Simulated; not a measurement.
A structure of MgI2 on Bi2Se3 (MgI2 octahedral (1T); layers strained to one cell) off equilibrium:

```
CELL_PARAMETERS angstrom
      4.12556     0.00000     0.00000
     -2.06278     3.57284     0.00000
      0.00000     0.00000    31.90000
ATOMIC_POSITIONS crystal
  Se 0.33333 0.66667 0.28213
  Bi 0.66667 0.33333 0.33542
  Se 0.00000 0.00000 0.39812
  Bi 0.33333 0.66667 0.46082
  Se 0.66667 0.33333 0.51411
  I  0.33333 0.66667 0.61129
  Mg 0.00000 0.00000 0.66458
  I  0.66667 0.33333 0.71787
```

Calculation: PBE+D3(BJ) (plane waves to 420 eV, PAW). Spin–orbit coupling is left out. Its k-point mesh 9×9×1, Fermi–Dirac width 0.01 eV. A dipole correction is on.

### Question
What forces act on the atoms (eV/Å, in the order given)?

### Answer
| atom | Fx | Fy | Fz |
|---|---|---|---|
| Se1 | 0.000 | 0.000 | 0.806 |
| Bi2 | 0.000 | 0.000 | -0.478 |
| Se3 | 0.000 | 0.000 | 0.010 |
| Bi4 | 0.000 | 0.000 | 0.469 |
| Se5 | 0.000 | 0.000 | -0.823 |
| I6 | 0.000 | 0.000 | 0.122 |
| Mg7 | 0.000 | 0.000 | -0.014 |
| I8 | 0.000 | 0.000 | -0.092 |
